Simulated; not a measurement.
Consider the energy of configuration A over configuration B. The value is E(A) − E(B).

Cell A: a slab of MgO (rock salt, Fm-3m) cut along (100), 66 atoms, rectangular cell of 9.02 × 6.02 Å (54.3 Å²), symmetry P1 within 0.02 Å, 9.3 Å thick under 16 Å of vacuum, in-plane vectors held at the crystal's; planes from bottom to top: Mg6O6 × 4 | H2 | H10O6, its two faces unlike (dipole correction applied); no Mg missing, the top face carries six water molecules, two of them split, with their H on surface O; added, foreign or displaced atoms, above the top plane and within the planes: two times H bound to 1 O at 0.97 Å; three times H bound to 1 O at 0.98 Å; H bound to 1 O at 1.05 Å; three times H bound to 1 O at 0.99 Å; H bound to 1 O at 1.02 Å; H bound to 1 O at 1.03 Å and others; spin state with PBE: run without spin, k-point mesh 3×4×1.
```yaml
crystal:
  lattice:
    - [9.02486, 0.00000, 0.00000]
    - [0.00000, 6.01657, 0.00000]
    - [0.00000, 0.00000, 25.47336]
  atoms:
    - { symbol: Mg, position: [0.00002, 0.00089, 0.39788] }
    - { symbol: Mg, position: [0.16718, 0.25015, 0.31541] }
    - { symbol: Mg, position: [0.99356, 0.01231, 0.57145] }
    - { symbol: Mg, position: [0.16564, 0.24876, 0.48232] }
    - { symbol: O, position: [0.16790, 0.25011, 0.39808] }
    - { symbol: O, position: [0.00049, 0.00005, 0.31351] }
    - { symbol: O, position: [0.16753, 0.25006, 0.56192] }
    - { symbol: O, position: [0.00208, 0.99701, 0.48097] }
    - { symbol: Mg, position: [0.99989, 0.49899, 0.39797] }
    - { symbol: Mg, position: [0.16709, 0.75009, 0.31516] }
    - { symbol: Mg, position: [0.99322, 0.48475, 0.56637] }
    - { symbol: Mg, position: [0.16538, 0.75098, 0.47907] }
    - { symbol: O, position: [0.16803, 0.75007, 0.39772] }
    - { symbol: O, position: [0.00047, 0.50006, 0.31356] }
    - { symbol: O, position: [0.17011, 0.75107, 0.56727] }
    - { symbol: O, position: [0.00182, 0.50224, 0.48142] }
    - { symbol: Mg, position: [0.33404, 0.00005, 0.39749] }
    - { symbol: Mg, position: [0.50067, 0.25028, 0.31511] }
    - { symbol: Mg, position: [0.33486, 0.00185, 0.56654] }
    - { symbol: Mg, position: [0.50136, 0.25148, 0.47860] }
    - { symbol: O, position: [0.49998, 0.25036, 0.39762] }
    - { symbol: O, position: [0.33391, 0.00014, 0.31329] }
    - { symbol: O, position: [0.50664, 0.25051, 0.57117] }
    - { symbol: O, position: [0.33513, 0.00071, 0.48260] }
    - { symbol: Mg, position: [0.33379, 0.50053, 0.39755] }
    - { symbol: Mg, position: [0.50065, 0.75011, 0.31536] }
    - { symbol: Mg, position: [0.33215, 0.50235, 0.56673] }
    - { symbol: Mg, position: [0.50179, 0.75025, 0.48271] }
    - { symbol: O, position: [0.50024, 0.75023, 0.39815] }
    - { symbol: O, position: [0.33388, 0.50024, 0.31326] }
    - { symbol: O, position: [0.50082, 0.74885, 0.56366] }
    - { symbol: O, position: [0.33431, 0.50063, 0.48233] }
    - { symbol: Mg, position: [0.66751, 0.99907, 0.39791] }
    - { symbol: Mg, position: [0.83370, 0.25005, 0.31546] }
    - { symbol: Mg, position: [0.67454, 0.98790, 0.56861] }
    - { symbol: Mg, position: [0.83322, 0.24725, 0.48228] }
    - { symbol: O, position: [0.83359, 0.24992, 0.39817] }
    - { symbol: O, position: [0.66718, 0.00011, 0.31346] }
    - { symbol: O, position: [0.83020, 0.24703, 0.56386] }
    - { symbol: O, position: [0.66443, 0.00332, 0.48190] }
    - { symbol: Mg, position: [0.66790, 0.50120, 0.39795] }
    - { symbol: Mg, position: [0.83387, 0.75007, 0.31545] }
    - { symbol: Mg, position: [0.67649, 0.51095, 0.56707] }
    - { symbol: Mg, position: [0.83568, 0.75149, 0.48236] }
    - { symbol: O, position: [0.83347, 0.75001, 0.39820] }
    - { symbol: O, position: [0.66723, 0.50016, 0.31346] }
    - { symbol: O, position: [0.83750, 0.74899, 0.56362] }
    - { symbol: O, position: [0.66554, 0.49696, 0.48177] }
    - { symbol: O, position: [0.03913, 0.94241, 0.65134] }
    - { symbol: H, position: [0.98961, 0.02773, 0.67835] }
    - { symbol: H, position: [0.16105, 0.74764, 0.60555] }
    - { symbol: O, position: [0.01343, 0.52339, 0.65114] }
    - { symbol: H, position: [0.01652, 0.69549, 0.65761] }
    - { symbol: H, position: [0.11494, 0.46916, 0.65927] }
    - { symbol: O, position: [0.32715, 0.02875, 0.65225] }
    - { symbol: H, position: [0.21944, 0.98850, 0.65910] }
    - { symbol: H, position: [0.32500, 0.19961, 0.65662] }
    - { symbol: O, position: [0.32668, 0.45310, 0.64702] }
    - { symbol: H, position: [0.37903, 0.54992, 0.67108] }
    - { symbol: H, position: [0.48270, 0.28625, 0.60810] }
    - { symbol: O, position: [0.63297, 0.97889, 0.65697] }
    - { symbol: H, position: [0.66944, 0.83173, 0.66721] }
    - { symbol: H, position: [0.52356, 0.96614, 0.66055] }
    - { symbol: O, position: [0.70880, 0.48761, 0.65711] }
    - { symbol: H, position: [0.81889, 0.48113, 0.65879] }
    - { symbol: H, position: [0.67859, 0.34191, 0.67034] }
```

Cell B: a slab of MgO (rock salt, Fm-3m) cut along (100), 66 atoms, rectangular cell of 9.02 × 6.02 Å (54.3 Å²), symmetry P1 within 0.02 Å, 9.3 Å thick under 16 Å of vacuum, in-plane vectors held at the crystal's; planes from bottom to top: Mg6O6 × 4 | H × 2 | H10O6, its two faces unlike (dipole correction applied); no Mg missing, the top face carries six water molecules, one of them split, with its H on surface O; added, foreign or displaced atoms, above the top plane and within the planes: two times H bound to 1 O at 0.97 Å; three times H bound to 1 O at 0.99 Å; H bound to 1 O at 1.03 Å; H2O bound through O to 1 Mg at 2.29 Å; H bound to 1 O at 0.98 Å; H bound to 1 O at 1.00 Å and others; spin state with PBE: run without spin, k-point mesh 3×4×1.
```yaml
crystal:
  lattice:
    - [9.02486, 0.00000, 0.00000]
    - [0.00000, 6.01657, 0.00000]
    - [0.00000, 0.00000, 25.47336]
  atoms:
    - { symbol: Mg, position: [0.00573, 0.01028, 0.39927] }
    - { symbol: Mg, position: [0.17204, 0.25993, 0.31696] }
    - { symbol: Mg, position: [0.01621, 0.02200, 0.56811] }
    - { symbol: Mg, position: [0.17346, 0.26016, 0.48307] }
    - { symbol: O, position: [0.17173, 0.26001, 0.39980] }
    - { symbol: O, position: [0.00519, 0.01017, 0.31500] }
    - { symbol: O, position: [0.17376, 0.26135, 0.56480] }
    - { symbol: O, position: [0.00343, 0.00753, 0.48308] }
    - { symbol: Mg, position: [0.00562, 0.50956, 0.39917] }
    - { symbol: Mg, position: [0.17189, 0.75998, 0.31700] }
    - { symbol: Mg, position: [0.01217, 0.49825, 0.56761] }
    - { symbol: Mg, position: [0.17210, 0.75925, 0.48373] }
    - { symbol: O, position: [0.17152, 0.75977, 0.39954] }
    - { symbol: O, position: [0.00520, 0.50975, 0.31496] }
    - { symbol: O, position: [0.16954, 0.75696, 0.56439] }
    - { symbol: O, position: [0.00262, 0.51170, 0.48303] }
    - { symbol: Mg, position: [0.33860, 0.00910, 0.39957] }
    - { symbol: Mg, position: [0.50507, 0.26008, 0.31693] }
    - { symbol: Mg, position: [0.33419, 0.01060, 0.56863] }
    - { symbol: Mg, position: [0.50205, 0.26110, 0.48324] }
    - { symbol: O, position: [0.50579, 0.26020, 0.39983] }
    - { symbol: O, position: [0.33858, 0.01010, 0.31513] }
    - { symbol: O, position: [0.50244, 0.25846, 0.56567] }
    - { symbol: O, position: [0.33955, 0.00865, 0.48276] }
    - { symbol: Mg, position: [0.33859, 0.51086, 0.39948] }
    - { symbol: Mg, position: [0.50518, 0.75997, 0.31693] }
    - { symbol: Mg, position: [0.33528, 0.50813, 0.56924] }
    - { symbol: Mg, position: [0.50388, 0.75953, 0.48368] }
    - { symbol: O, position: [0.50582, 0.75990, 0.39956] }
    - { symbol: O, position: [0.33856, 0.50987, 0.31508] }
    - { symbol: O, position: [0.50696, 0.76168, 0.57018] }
    - { symbol: O, position: [0.33989, 0.51124, 0.48267] }
    - { symbol: Mg, position: [0.67124, 0.01035, 0.39915] }
    - { symbol: Mg, position: [0.83842, 0.26003, 0.31690] }
    - { symbol: Mg, position: [0.66860, 0.02522, 0.56412] }
    - { symbol: Mg, position: [0.83984, 0.26047, 0.48328] }
    - { symbol: O, position: [0.83801, 0.26010, 0.39973] }
    - { symbol: O, position: [0.67177, 0.01017, 0.31489] }
    - { symbol: O, position: [0.83866, 0.25527, 0.56492] }
    - { symbol: O, position: [0.67278, 0.00638, 0.48318] }
    - { symbol: Mg, position: [0.67130, 0.50982, 0.39930] }
    - { symbol: Mg, position: [0.83847, 0.75997, 0.31673] }
    - { symbol: Mg, position: [0.66554, 0.49560, 0.56823] }
    - { symbol: Mg, position: [0.83986, 0.75997, 0.48049] }
    - { symbol: O, position: [0.83823, 0.75987, 0.39912] }
    - { symbol: O, position: [0.67178, 0.50988, 0.31491] }
    - { symbol: O, position: [0.83160, 0.75207, 0.57136] }
    - { symbol: O, position: [0.67288, 0.51409, 0.48427] }
    - { symbol: O, position: [0.99893, 0.94727, 0.65024] }
    - { symbol: H, position: [0.94614, 0.05062, 0.67261] }
    - { symbol: H, position: [0.85735, 0.79798, 0.60742] }
    - { symbol: O, position: [0.99550, 0.52197, 0.65668] }
    - { symbol: H, position: [0.00220, 0.69188, 0.66126] }
    - { symbol: H, position: [0.09095, 0.46334, 0.66804] }
    - { symbol: O, position: [0.28570, 0.97124, 0.65622] }
    - { symbol: H, position: [0.17145, 0.97569, 0.65692] }
    - { symbol: H, position: [0.32209, 0.09115, 0.67820] }
    - { symbol: O, position: [0.34268, 0.52768, 0.65927] }
    - { symbol: H, position: [0.44691, 0.50355, 0.66786] }
    - { symbol: H, position: [0.32802, 0.69104, 0.66390] }
    - { symbol: O, position: [0.61558, 0.95338, 0.65165] }
    - { symbol: H, position: [0.67005, 0.84859, 0.67331] }
    - { symbol: H, position: [0.55496, 0.85382, 0.62520] }
    - { symbol: O, position: [0.68173, 0.43350, 0.65861] }
    - { symbol: H, position: [0.79028, 0.43844, 0.66349] }
    - { symbol: H, position: [0.65785, 0.27351, 0.65759] }
```

All numbers come from an electronic-structure code, plane waves with PAW, its PAW set soft_1, cutoff 420 eV, 500 eV for r2SCAN. The structures are at rest with PBE, within the held lattices; other levels are single points on them. HSE06 runs on coarser k-point meshes, mended by the PBE difference between the two meshes. Neutral cells; Fermi-Dirac smearing of at most 0.05 eV in the solids, energies taken to zero width. The lattices are those relaxed with PBE, so at other levels the solids can be strained, which adds to the spread. Larger cells are relaxed from a start prepared with the learned potential CHGNet, on a coarser mesh till forces fall under 0.03 eV/Å, which some starts already meet. A dispersion term (D3(BJ), or D4 for r2SCAN) was computed beside these levels and is taken off wherever the name lacks it. Space groups of crystals are read within 0.01 Å. Nuclei at rest; no vibrational terms. The structures are the rest points that the relaxations reached, not proven lowest. No correction for cell size.

Q: Estimate the value that PBE returns for this input.

A: -0.03 eV for A less B, too close to call.

Q: List the value at the remaining levels and say how far they part.

A: 
```json
[
 {"Level": "r2SCAN", "value (eV)": "-0.08", "less PBE": "-0.05"},
 {"Level": "HSE06", "value (eV)": "-0.07", "less PBE": "-0.04"}
]
```

The levels shown span only 0.05 eV, too little to tell them apart.
